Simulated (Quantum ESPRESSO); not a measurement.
A self-consistent single point of TiPbO3 (P4mm, 5 atoms in the cell) with Quantum ESPRESSO.

Method of the run: revPBE, SSSP 1.1.2 efficiency (PBE) pseudopotentials (plane waves; Quantum ESPRESSO).

```xyz
5
Lattice="3.9684 0.0000 0.0000 0.0000 3.9684 0.0000 0.0000 0.0000 4.3840" Properties=species:S:1:pos:R:3 pbc="T T T"
Ti     1.9842     1.9842     2.5537
Pb     0.0000     0.0000     0.5418
O      0.0000     1.9842     2.1664
O      1.9842     0.0000     2.1664
O      1.9842     1.9842     4.3655
```

Reference input (self-consistent single point, DFT, revPBE, plane waves, SSSP 1.1.2 efficiency (PBE) pseudopotentials): ecutwfc = 55 Ry; ecutrho = 440 Ry; occupations = smearing; smearing = gaussian; degauss = 0.0036749 Ry; input_dft = revpbe; K_POINTS = automatic 7 7 6 0 0 0; conv_thr = 1e-09 Ry; mixing_beta = 0.7. This run's input differs from it in these lines:

```diff
@@ -13,4 +13,4 @@
     ntyp = 3
-    ecutwfc = 55
-    ecutrho = 440
+    ecutwfc = 50
+    ecutrho = 400
     occupations = 'smearing'
```

Output, abridged:

```
     Self-consistent Calculation

     iteration #  1     ecut=    50.00 Ry     beta= 0.70

---- Real-time Memory Report at c_bands before calling an iterative solver
           247 MiB given to the printing process from OS
            88 MiB allocation reported by mallinfo(arena+hblkhd)
------------------

     negative rho (up, down):  1.354E-03 0.000E+00

     total energy              =   -1115.79776015 Ry
     estimated scf accuracy    <       1.06193665 Ry

     iteration #  2     ecut=    50.00 Ry     beta= 0.70

---- Real-time Memory Report at c_bands before calling an iterative solver
   [... lines left out ...]
           307 MiB given to the printing process from OS
           112 MiB allocation reported by mallinfo(arena+hblkhd)
------------------

     negative rho (up, down):  1.171E-03 0.000E+00

     total energy              =   -1116.33198704 Ry
     estimated scf accuracy    <          7.3E-09 Ry

     iteration # 13     ecut=    50.00 Ry     beta= 0.70

---- Real-time Memory Report at c_bands before calling an iterative solver
           307 MiB given to the printing process from OS
           112 MiB allocation reported by mallinfo(arena+hblkhd)
------------------

     negative rho (up, down):  1.171E-03 0.000E+00
     End of self-consistent calculation

     the Fermi energy is     9.4677 ev

!    total energy              =   -1116.33198704 Ry
     estimated scf accuracy    <          3.6E-10 Ry
     smearing contrib. (-TS)   =      -0.00000000 Ry
     internal energy E=F+TS    =   -1116.33198704 Ry

      -> PAW hartree energy AE =     176.41553502 Ry
      -> PAW hartree energy PS =    -175.80296477 Ry
      -> PAW xc energy AE      =    -823.61399730 Ry
      -> PAW xc energy PS      =      65.01530153 Ry
      -> total E_H with PAW    =      77.97786434 Ry
      -> total E_XC with PAW   =    -843.35838110 Ry

     convergence has been achieved in  13 iterations

     negative rho (up, down):  1.171E-03 0.000E+00

     Forces acting on atoms (cartesian axes, Ry/au):

   [... lines left out ...]
     Total force =     0.052116     Total SCF correction =     0.000031
   [... lines left out ...]

     negative rho (up, down):  1.171E-03 0.000E+00
          total   stress  (Ry/bohr**3)                   (kbar)     P=      -38.42
  -0.00025256   0.00000000   0.00000000          -37.15        0.00        0.00
   0.00000000  -0.00025256   0.00000000            0.00      -37.15        0.00
   0.00000000   0.00000000  -0.00027830            0.00        0.00      -40.94

   JOB DONE.
```

The run converged in 13 iterations. Against the reference run the free energy rises by 1.9 meV/atom, the pressure goes from -4.01 to -3.84 GPa, the largest force stays at 1.108 eV/Å and the gap on the mesh stays at 1.975 eV.

The starting cell comes from a database of computed structures (which also holds hypothetical and non-ambient phases and stackings), without a prior relaxation at this level. Its lattice was rescaled by a random factor within 2.5 % of one. Spin-orbit coupling is off. Forces in this geometry exceed 1 eV/Å.

Cost on one core of a shared machine: roughly 50 s.
